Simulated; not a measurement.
A structure of (Nb,W) alloy cell Nb7W (body-centred cubic start) off equilibrium:

```yaml
crystal:
  lattice:
    - [1.65269, -4.95705, -4.95694]
    - [4.95648, 1.65228, 4.95648]
    - [-4.95694, -4.95705, 1.65269]
  atoms:
    - { symbol: Nb, position: [0.87773, 0.25162, 0.87773] }
    - { symbol: Nb, position: [0.94461, 0.12863, 0.43559] }
    - { symbol: Nb, position: [0.43559, 0.12863, 0.94461] }
    - { symbol: Nb, position: [0.49764, 0.99912, 0.49764] }
    - { symbol: Nb, position: [0.74727, 0.49838, 0.74727] }
    - { symbol: Nb, position: [0.81250, 0.37500, 0.31250] }
    - { symbol: Nb, position: [0.31250, 0.37500, 0.81250] }
    - { symbol: W, position: [0.37449, 0.25061, 0.37449] }
    - { symbol: Nb, position: [0.62044, 0.74423, 0.62044] }
    - { symbol: Nb, position: [0.68039, 0.62137, 0.18941] }
    - { symbol: Nb, position: [0.00456, 0.00577, 0.00456] }
    - { symbol: Nb, position: [0.18941, 0.62137, 0.68039] }
    - { symbol: W, position: [0.25051, 0.49939, 0.25051] }
    - { symbol: Nb, position: [0.55908, 0.87500, 0.06592] }
    - { symbol: Nb, position: [0.06592, 0.87500, 0.55908] }
    - { symbol: Nb, position: [0.12736, 0.75088, 0.12736] }
```

Calculation: PBE (plane waves to 420 eV, PAW). Spin–orbit coupling is left out; the runs are not spin-polarised. Its k-point mesh 5×6×5, Fermi–Dirac width 0.05 eV.

**Question.** What forces act on the atoms (eV/Å, in the order given), and what is the pressure?

**Answer.** 
```json
[
 {"atom": "Nb1", "Fx": "0.027", "Fy": "0.226", "Fz": "0.027"},
 {"atom": "Nb2", "Fx": "-0.264", "Fy": "-0.016", "Fz": "-0.031"},
 {"atom": "Nb3", "Fx": "-0.031", "Fy": "-0.016", "Fz": "-0.264"},
 {"atom": "Nb4", "Fx": "-0.056", "Fy": "0.043", "Fz": "-0.056"},
 {"atom": "Nb5", "Fx": "-0.027", "Fy": "-0.226", "Fz": "-0.027"},
 {"atom": "Nb6", "Fx": "0.000", "Fy": "0.000", "Fz": "0.000"},
 {"atom": "Nb7", "Fx": "0.000", "Fy": "0.000", "Fz": "0.000"},
 {"atom": "W8", "Fx": "0.122", "Fy": "0.126", "Fz": "0.122"},
 {"atom": "Nb9", "Fx": "-0.036", "Fy": "-0.227", "Fz": "-0.036"},
 {"atom": "Nb10", "Fx": "0.264", "Fy": "0.016", "Fz": "0.031"},
 {"atom": "Nb11", "Fx": "0.036", "Fy": "0.227", "Fz": "0.036"},
 {"atom": "Nb12", "Fx": "0.031", "Fy": "0.016", "Fz": "0.264"},
 {"atom": "W13", "Fx": "-0.122", "Fy": "-0.126", "Fz": "-0.122"},
 {"atom": "Nb14", "Fx": "0.200", "Fy": "0.000", "Fz": "-0.200"},
 {"atom": "Nb15", "Fx": "-0.200", "Fy": "0.000", "Fz": "0.200"},
 {"atom": "Nb16", "Fx": "0.056", "Fy": "-0.043", "Fz": "0.056"}
]
```

Pressure: -2.23 GPa.
